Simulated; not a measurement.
Worked example: relaxation of the atoms of NaCl (I4mm, 2 atoms in the cell).

Method of the run: PBE (plane waves, PAW).

The change in words: one atom moved by 0.15 angstrom; relax: default → atoms; relax.f_tol: default → 0.005 eV/Å. Reference geometry:
```
CELL_PARAMETERS angstrom
      0.00000     2.82846     2.82846
      2.82846     0.00000     2.82846
      2.82846     2.82846     0.00000
ATOMIC_POSITIONS crystal
  Na 0.00000 0.00000 0.00000
  Cl 0.50000 0.50000 0.50000
```

Reference input (self-consistent single point, DFT, PBE, plane waves, default PAW files): basis.ecutwfc = 30.9 Ry; kpoints.mp_grid.grid = 8 8 8; hamiltonian.xc = pbe; hamiltonian.pseudopotentials = {kind: paw} (the program's default PAW files); scf.occupations.method = fermi_dirac; scf.occupations.width = 0.0007 Ry. This run's input differs from it in these lines:

```diff
@@ -7,3 +7,3 @@
   atoms:
-    - { symbol: Na, position: [0.000000, 0.000000, 0.000000] }
+    - { symbol: Na, position: [0.026516, 0.026516, -0.026516] }
     - { symbol: Cl, position: [0.500000, 0.500000, 0.500000] }
@@ -18,2 +18,4 @@
   occupations: { method: fermi_dirac, width: 0.0007 Ry }
+relax:
+  f_tol: 0.005
 output:
```

The program printed (abridged):

```
   [... SCF lines of the steps left out ...]
relax step   1: F+E_penalty+E_count = -2569.53808420 eV  Δ(F+E_penalty+E_count) = +0.000e0 eV  max|allowed force component| = 2.164e-1 eV/Å  Δτ_max = 0.0000 Å  (6 SCF iters, dr2 threshold 6.25e-7 eV, accepted)
relax step   2: F+E_penalty+E_count = -2569.54844640 eV  Δ(F+E_penalty+E_count) = -1.036e-2 eV  max|allowed force component| = 1.180e-1 eV/Å  Δτ_max = 0.0312 Å  (4 SCF iters, dr2 threshold 2.93e-6 eV, accepted)
relax step   3: F+E_penalty+E_count = -2569.55353371 eV  Δ(F+E_penalty+E_count) = -5.087e-3 eV  max|allowed force component| = 3.926e-3 eV/Å  Δτ_max = 0.0423 Å  (5 SCF iters, dr2 threshold 8.70e-7 eV, accepted)
relax step   4: F+E_penalty+E_count = -2569.55353374 eV  Δ(F+E_penalty+E_count) = -2.424e-8 eV  max|allowed force component| = 3.944e-3 eV/Å  Δτ_max = 0.0000 Å  (2 SCF iters, accepted)
the relaxation is at rest under the 8 symmetry operations that the run kept from its start: a minimum is not shown …
Stability not checked: this state was not tested for a lower state beside it, because too few of the mixer's solves of this state at the end of the SCF gave a …
Free energy (F): -2569.553534 eV
Internal energy: -2569.553534 eV  (E = F + TS)
E sigma→0 (E₀):  -2569.553534 eV
Fermi energy:    3.578907 eV
--- Forces (eV/Å), atoms counted from 1 ---
  atom   1  Na    -0.00000000     0.00000000    -0.00396151
  atom   2  Cl     0.00000000     0.00000000     0.00392705
   [... lines left out ...]
--- Relaxed structure (4 steps of the walk, 4 accepted, 0 SCFs on fresh bases) ---
  F+E_penalty+E_count = -2569.55353374 eV   max|allowed force component| = 3.944e-3 eV/Å
  atoms:
    - { symbol: Na, position: [0.013526896796597226, 0.013526896796597226, -0.013526896796597226] }
    - { symbol: Cl, position: [0.5129891032034029, 0.5129891032034029, 0.48701089679659715] }
```

The run converged. 

Summary of the result:
| Property | Result |
|---|---|
| Free energy E − TS (on the zero of these files) | -2569.5535 eV |
| Top of the valence band (on the code's own zero) | 1.04 eV |
| Gap on the k-point mesh | 5.07 eV |
| Pressure | 0.51 GPa |
| Largest force (vector length) | 0.004 eV/Å |
| Relaxation steps | 4 |

The starting cell has typed, rounded lattice constants, without a prior relaxation at this level. Its lattice was rescaled by up to half a per cent. For this run, on top of that: one atom moved by 0.15 angstrom. The relaxation keeps the symmetry of its start, so its end need not be a minimum. The program's pressure includes its estimate of the finite-basis (Pulay) stress.

Keys are those of the program.
